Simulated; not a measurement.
The reference is AlN in the zinc blende structure (space group F-43m, No. 216; a = 4.403 Å).

The other end (x = 1) is GaN in the zinc blende structure (space group F-43m, No. 216): 11.77 Å³/atom, gap 1.54 eV; this end may not be an ambient phase.

The values are results of PBE (plane waves to 420 eV, PAW, no SOC), earlier PAW set, not measurements.

Base values:

```
Property            Value
---------------  --------
Band gap          3.31 eV
Volume per atom  10.67 Å³
```

One thing is altered: Ga replaces 75.0 % of the Al, ordered in a cell of 8 atoms (starting symmetry Amm2) and fully relaxed.

Tabulated Pauling electronegativity and covalent radius: Al 1.61, 1.21 Å; Ga 1.81, 1.22 Å.

Starting cell:

```
CELL_PARAMETERS angstrom
      0.00000    -2.25656    -2.25656
     -4.51311     2.25656    -2.25656
      4.51311     2.25656    -2.25656
ATOMIC_POSITIONS crystal
  N  0.50000 0.62500 0.37500
  N  0.00000 0.62500 0.87500
  N  0.00000 0.12500 0.37500
  N  0.50000 0.12500 0.87500
  Ga 0.00000 0.00000 0.00000
  Ga 0.50000 0.00000 0.50000
  Al 0.50000 0.50000 0.00000
  Ga 0.00000 0.50000 0.50000
```

**Question.** Estimate the effect on the band gap.

**Answer.** The band gap drops by 1.28 eV to 2.03 eV.

**Question.** What happens to the volume per atom?

**Answer.** The volume per atom increases by 0.815 Å³ to 11.48 Å³.

**Question.** What happens to the mean first-shell distances?

**Answer.** The mean first-shell distances is Al–N 1.917 Å (end compound 1.906 Å), Ga–N 1.966 Å (end compound 1.970 Å).

These are small ordered cells, not random alloys; other orderings at the same x differ. No phonon test of stability was made. This is not the structure that AlN has at room temperature and ambient pressure. This is not the structure that GaN has at room temperature and ambient pressure.

The program is a first-principles code.
